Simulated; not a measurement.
```xyz
72
Lattice="11.2027 0.0025 0.0045 -5.5992 9.7013 0.0006 0.0049 0.0036 12.2070" Properties=species:S:1:pos:R:3 pbc="T T T"
Zn    -0.0218     2.1323     0.1408
Zn     0.0178     1.9502     6.1669
Zn    -2.0619     5.2349    -0.2080
Zn    -1.8773     5.3871     6.1664
Zn    -3.7532     8.6572     0.0848
Zn    -3.9180     8.7532     5.8825
Zn     3.7090     2.1347     0.2996
Zn     3.5029     2.0316     6.0604
Zn     1.8480     5.3714    -0.0603
Zn     1.9037     5.3714     6.0548
Zn    -0.0009     8.6613    -0.0733
Zn     0.0023     8.6429     6.0487
Zn     7.5029     2.3690    -0.0291
Zn     7.6538     2.0657     6.3305
Zn     5.8401     5.2570    -0.0863
Zn     5.5980     5.6496     6.0361
Zn     3.7619     8.6896     0.0620
Zn     3.9372     8.7252     5.9441
Zn     2.0428     1.2074     3.2891
Zn     1.6288     1.1912     9.0991
Zn    -0.0339     4.3205     3.0695
Zn     0.0168     4.0147     9.0021
Zn    -1.8542     7.4980     2.9996
Zn    -1.9092     7.6051     9.1050
Zn     5.4276     1.2199     3.0074
Zn     5.8211     1.2338     9.0609
Zn     3.7499     4.0978     2.9432
Zn     3.7450     4.2707     9.1643
Zn     1.8599     7.5511     3.0082
Zn     1.9039     7.5604     9.0920
Zn     9.3157     1.1264     3.4709
Zn     9.3770     1.2856     8.9835
Zn     7.4784     4.2919     3.1372
Zn     7.4682     4.0865     9.2625
Zn     5.6014     7.5255     3.2903
Zn     5.6076     7.5710     9.1643
S      0.0295     2.0985     2.4706
O     -0.0408     2.1034     8.2815
S     -1.9037     5.3456     2.1711
S     -1.8818     5.2988     8.4824
S     -3.7398     8.7104     2.4365
S     -3.8021     8.7129     8.2477
O      3.7018     2.1292     2.3788
S      3.6872     2.1066     8.3655
S      1.8755     5.3425     2.2624
S      1.8520     5.3389     8.3799
S     -0.0283     8.6967     2.2549
S      0.0265     8.6982     8.3757
S      7.4793     2.1389     2.3263
O      7.5684     2.1686     8.4091
S      5.6191     5.3733     2.2897
S      5.6477     5.3646     8.3956
S      3.7782     8.7034     2.4214
S      3.7759     8.7339     8.2858
O      1.7939     1.0709     5.3643
S      1.8634     1.1199    11.4740
S     -0.0119     4.2005     5.4079
S     -0.0341     4.2363    11.3597
S     -1.9355     7.5606     5.3317
S     -1.9162     7.5203    11.4252
S      5.6146     1.1448     5.3598
S      5.6229     1.2027    11.4368
S      3.7720     4.2695     5.2739
S      3.8107     4.2644    11.5114
S      1.9524     7.5851     5.3255
S      1.9128     7.5725    11.4210
O      9.4248     1.0688     5.5136
S      9.3304     1.1636    11.3509
S      7.4552     4.2718     5.4434
O      7.4685     4.2550    11.3736
O      5.6045     7.6335     5.3320
S      5.6276     7.5109    11.4791
```

The mixing enthalpy is taken against the end members in the wurtzite type (which need not be the stable form of ZnS), relaxed in the same cell and mesh.

Calculation: PBE (plane waves to 420 eV, PAW). Spin–orbit coupling is left out; PBE gaps are too small against experiment. Its k-point mesh 2×2×2, Fermi–Dirac width 0.01 eV.

Problem. Give the composition and order of this alloy cell, and its volume, bond lengths, mixing enthalpy and gap.

Solution. A 72-atom cell of Zn(O,S) started in the wurtzite structure, site fractions O 0.194, S 0.806, short-range order +0.02 among the nearest mixed sites of the first mixed sublattice (0 is random, a negative value favours unlike neighbours), space group P1 at the end.
| Property | Value |
|---|---|
| volume per atom | 18.43 Å³ |
| S–Zn bonds (within 1.22 times the sum of covalent radii) | 2.344 Å on average, from 2.297 to 2.439 (116) |
| O–Zn bonds (within 1.22 times the sum of covalent radii) | 2.085 Å on average, from 2.043 to 2.190 (28) |
| mixing enthalpy per site of the mixed sublattice | 110 meV |
| departure of the mean lattice parameter from Vegard's line | under 0.15 %, inside the noise of the relaxations |
| PBE gap over the mesh and listed points off it | 1.17 eV |
